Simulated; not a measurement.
Take CdTe in the zinc blende structure (space group F-43m, No. 216; a = 6.618 Å) as the base. Axes: x, y, z lie along the cube axes.

Computed with PBE (PAW; 420 eV plane waves; without spin-orbit coupling).

It is then changed as follows: a pure shear with ε_xy = ε_yx = -0.0102, atoms relaxed at fixed cell.

Predict the stress tensor and what it implies for the stiffness.

Stress of the strained cell less that of the base (GPa, compression positive):
```
   0.00    0.38    0.00
   0.38    0.00    0.00
   0.00    0.00    0.00
```

Then −Δσ/γ with γ = 2ε = -0.0204 gives relaxed-ion elastic constants: C66 ≈ 19 GPa.

No phonon test of stability was made.
